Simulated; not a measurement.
**Bi: response to strain**

Base system: Bi (space group R-3m, No. 166; relaxed with 0.1 eV smearing).

```yaml
crystal:
  lattice:
    - [2.26657, 1.30860, 3.88439]
    - [-2.26657, 1.30860, 3.88439]
    - [0.00000, -2.61721, 3.88439]
  atoms:
    - { symbol: Bi, position: [0.23738, 0.23738, 0.23738] }
    - { symbol: Bi, position: [0.76262, 0.76262, 0.76262] }
```

Cartesian axes are those of the cell as printed.

Strains are applied to the cell and any free atomic positions relax; under biaxial strain the out-of-plane vector relaxes too.

Calculations: PBE-D3(BJ) (plane waves to 420 eV, PAW, no spin-orbit coupling), earlier PAW set.

Notes on the quantities. energy relative to the base: free energy F; pressure: mean of the normal stresses, compression positive.

```json
[
 {"change": "base", "shortest interatomic distance": "3.093 Å", "energy relative to the base": "0 meV/atom", "pressure": "0.0 GPa"},
 {"change": "biaxial strain +0.33 %, plane normal [001], relaxed out of plane", "shortest interatomic distance": "3.097 Å", "energy relative to the base": "+0.1 meV/atom", "pressure": "-0.1 GPa"},
 {"change": "isotropic strain +5.10 %", "shortest interatomic distance": "3.161 Å", "energy relative to the base": "+83 meV/atom", "pressure": "-4.1 GPa"},
 {"change": "uniaxial strain ε_xx = −3.93 %", "shortest interatomic distance": "3.057 Å", "energy relative to the base": "+12 meV/atom", "pressure": "1.8 GPa"},
 {"change": "uniaxial strain ε_yy = −1.05 %", "shortest interatomic distance": "3.087 Å", "energy relative to the base": "+0.9 meV/atom", "pressure": "0.5 GPa"},
 {"change": "uniaxial strain ε_yy = +0.83 %", "shortest interatomic distance": "3.097 Å", "energy relative to the base": "(withheld)", "pressure": "(withheld)"}
]
```

**Question.** Fill in the withheld entries from the trend.

**Answer.** 
- uniaxial strain ε_yy = +0.83 %, energy relative to the base: +0.5 meV/atom
- uniaxial strain ε_yy = +0.83 %, pressure: -0.3 GPa

Stability against distortions was not tested.

The program is a quantum-chemistry and plane-wave code.
